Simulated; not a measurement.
Starting geometry of a relaxation of a model of amorphous Ta$_{18}$O$_{18}$N$_{18}$, as a machine-learned potential (CHGNet) and a short ab initio anneal left it, thermal displacements included (the thermostat lags, so the frame can be far hotter than the set 300 K). It is a model cell: composition and starting density were chosen by hand, and all elements were melted together.

```
TaNO
1.0
    8.99145     0.00000     0.00000
    0.00000     8.99145     0.00000
    0.00000     0.00000     8.99145
Ta O N
18 18 18
Direct
  0.78820   0.84636   0.62620
  0.92711   0.98676   0.87507
  0.43689   0.67583   0.24251
  0.90997   0.24734   0.55868
  0.46996   0.36694   0.00514
  0.24885   0.85207   0.49966
  0.57315   0.21864   0.62901
  0.87429   0.41041   0.92367
  0.56883   0.99650   0.01007
  0.28093   0.11807   0.78511
  0.32037   0.10861   0.31260
  0.23662   0.46108   0.69374
  0.14952   0.48898   0.24926
  0.93809   0.95556   0.28688
  0.38443   0.73979   0.86967
  0.00758   0.69460   0.96603
  0.67043   0.20345   0.26029
  0.76752   0.55878   0.44559
  0.51938   0.13505   0.40064
  0.39224   0.38473   0.56243
  0.65485   0.02313   0.58270
  0.19233   0.28801   0.32692
  0.79396   0.60515   0.95498
  0.64742   0.62224   0.29067
  0.28529   0.32139   0.87078
  0.20283   0.77853   0.94098
  0.71257   0.92085   0.86235
  0.91893   0.06303   0.65286
  0.03062   0.51968   0.79154
  0.90917   0.20416   0.96928
  0.13257   0.03465   0.91088
  0.45817   0.54041   0.88877
  0.22638   0.66506   0.33695
  0.09555   0.31280   0.59465
  0.69601   0.65494   0.61374
  0.96931   0.51066   0.44465
  0.41897   0.83974   0.38077
  0.76544   0.29090   0.70955
  0.01216   0.48550   0.07702
  0.29042   0.06401   0.57300
  0.51426   0.19941   0.85287
  0.86794   0.80835   0.42595
  0.42145   0.94895   0.82616
  0.67059   0.34609   0.10213
  0.70251   0.01491   0.17869
  0.40333   0.15926   0.11959
  0.34867   0.48784   0.16388
  0.89638   0.15806   0.35961
  0.15006   0.97429   0.33474
  0.47544   0.79727   0.07312
  0.69143   0.34445   0.45619
  0.95160   0.80513   0.79204
  0.27578   0.68169   0.65710
  0.97323   0.86871   0.07984
```

All values below come from PBE, scalar-relativistic without spin-orbit coupling (plane waves to 420 eV, PAW). Sampling: the zone centre alone; Fermi-Dirac width 0.02 eV; no spin polarisation. The cell may change its volume, not its shape.

Cut-offs for bonds: Ta-Ta 3.12 Å, Ta-O 2.52 Å, Ta-N 2.62 Å, O-O 1.58 Å, O-N 1.64 Å, N-N 1.70 Å. Two cations that share two anions don't count as bonded, nor two that share one unless they lie closer than Ta-Ta 3.04 Å.

Task: What does the relaxation do?

Result: The energy falls by 188 meV/atom in 20 steps, and the largest force component goes from 6.21 to 0.026 eV/Å. Self-consistency was reached. The volume changes by +0.5 %, to 730.9 Å³ (the energy change holds a step of up to some meV/atom where a fresh plane-wave basis is taken at the new cell). Stress components of up to 2.0 GPa stay. Mean coordination at one set of cut-offs (metal atoms count anions alone where O, N, F or Cl are present): Ta 5.39 to 5.44, O 2.33 to 2.39, N 3.06 to 3.06. A later run seeded with moments lost them.

Task: How do the atoms move (Å, apart from the cell's own change and a common shift)?

Result: 
```json
[
 {"atom": "O20", "dx": "0.00", "dy": "-0.53", "dz": "0.56"},
 {"atom": "Ta8", "dx": "-0.40", "dy": "-0.27", "dz": "0.29"},
 {"atom": "O26", "dx": "-0.06", "dy": "-0.46", "dz": "0.27"},
 {"atom": "O19", "dx": "-0.09", "dy": "0.52", "dz": "-0.01"},
 {"atom": "O27", "dx": "0.15", "dy": "0.47", "dz": "0.02"},
 {"atom": "Ta5", "dx": "-0.35", "dy": "-0.31", "dz": "0.13"},
 {"atom": "O32", "dx": "-0.29", "dy": "-0.18", "dz": "-0.32"},
 {"atom": "O31", "dx": "0.16", "dy": "0.02", "dz": "-0.43"},
 {"atom": "N51", "dx": "0.27", "dy": "0.28", "dz": "0.25"},
 {"atom": "N38", "dx": "0.22", "dy": "0.21", "dz": "0.33"},
 {"atom": "Ta10", "dx": "0.31", "dy": "-0.10", "dz": "-0.28"},
 {"atom": "O30", "dx": "0.18", "dy": "-0.10", "dz": "0.38"},
 {"atom": "Ta2", "dx": "0.19", "dy": "0.21", "dz": "0.28"},
 {"atom": "Ta16", "dx": "-0.29", "dy": "-0.11", "dz": "-0.23"},
 {"atom": "O36", "dx": "0.05", "dy": "0.10", "dz": "-0.36"},
 {"atom": "N37", "dx": "0.29", "dy": "-0.12", "dz": "0.14"},
 {"atom": "Ta6", "dx": "0.16", "dy": "-0.27", "dz": "-0.12"},
 {"atom": "Ta7", "dx": "0.19", "dy": "0.26", "dz": "0.05"},
 {"atom": "O25", "dx": "-0.25", "dy": "-0.17", "dz": "0.09"},
 {"atom": "N40", "dx": "0.01", "dy": "-0.20", "dz": "-0.22"},
 {"atom": "Ta1", "dx": "0.02", "dy": "0.28", "dz": "0.02"},
 {"atom": "O29", "dx": "0.22", "dy": "-0.02", "dz": "0.17"},
 {"atom": "O21", "dx": "0.05", "dy": "0.25", "dz": "0.09"},
 {"atom": "N43", "dx": "0.05", "dy": "-0.19", "dz": "-0.17"},
 {"atom": "O35", "dx": "0.02", "dy": "0.25", "dz": "0.04"},
 {"atom": "Ta11", "dx": "-0.20", "dy": "0.08", "dz": "0.13"},
 {"atom": "O22", "dx": "-0.18", "dy": "-0.06", "dz": "-0.16"},
 {"atom": "O23", "dx": "-0.10", "dy": "-0.13", "dz": "-0.17"},
 {"atom": "Ta12", "dx": "0.01", "dy": "0.03", "dz": "0.23"},
 {"atom": "O33", "dx": "-0.07", "dy": "0.12", "dz": "-0.19"},
 {"atom": "Ta18", "dx": "0.06", "dy": "0.22", "dz": "-0.02"},
 {"atom": "N52", "dx": "-0.07", "dy": "0.04", "dz": "-0.19"},
 {"atom": "O34", "dx": "0.11", "dy": "0.17", "dz": "0.05"},
 {"atom": "O28", "dx": "0.19", "dy": "0.04", "dz": "0.06"},
 {"atom": "N50", "dx": "0.15", "dy": "-0.05", "dz": "-0.12"},
 {"atom": "N54", "dx": "-0.17", "dy": "-0.01", "dz": "-0.08"},
 {"atom": "N46", "dx": "0.06", "dy": "-0.17", "dz": "0.04"},
 {"atom": "N48", "dx": "-0.17", "dy": "0.06", "dz": "-0.01"},
 {"atom": "N44", "dx": "-0.11", "dy": "-0.04", "dz": "-0.14"},
 {"atom": "Ta9", "dx": "-0.08", "dy": "0.06", "dz": "-0.15"},
 {"atom": "N49", "dx": "-0.05", "dy": "-0.06", "dz": "-0.16"},
 {"atom": "Ta14", "dx": "-0.11", "dy": "0.05", "dz": "-0.10"},
 {"atom": "Ta13", "dx": "-0.15", "dy": "-0.05", "dz": "0.00"},
 {"atom": "O24", "dx": "-0.05", "dy": "-0.13", "dz": "-0.05"},
 {"atom": "N39", "dx": "-0.08", "dy": "0.00", "dz": "0.12"},
 {"atom": "N42", "dx": "-0.03", "dy": "0.14", "dz": "0.03"},
 {"atom": "N41", "dx": "0.06", "dy": "-0.09", "dz": "-0.09"},
 {"atom": "Ta15", "dx": "-0.10", "dy": "-0.07", "dz": "0.07"},
 {"atom": "Ta4", "dx": "0.07", "dy": "0.07", "dz": "0.06"},
 {"atom": "Ta3", "dx": "0.08", "dy": "0.05", "dz": "-0.07"},
 {"atom": "N53", "dx": "0.01", "dy": "-0.09", "dz": "-0.05"},
 {"atom": "Ta17", "dx": "0.07", "dy": "0.03", "dz": "0.06"},
 {"atom": "N45", "dx": "0.00", "dy": "0.02", "dz": "-0.07"},
 {"atom": "N47", "dx": "0.04", "dy": "-0.05", "dz": "-0.01"}
]
```
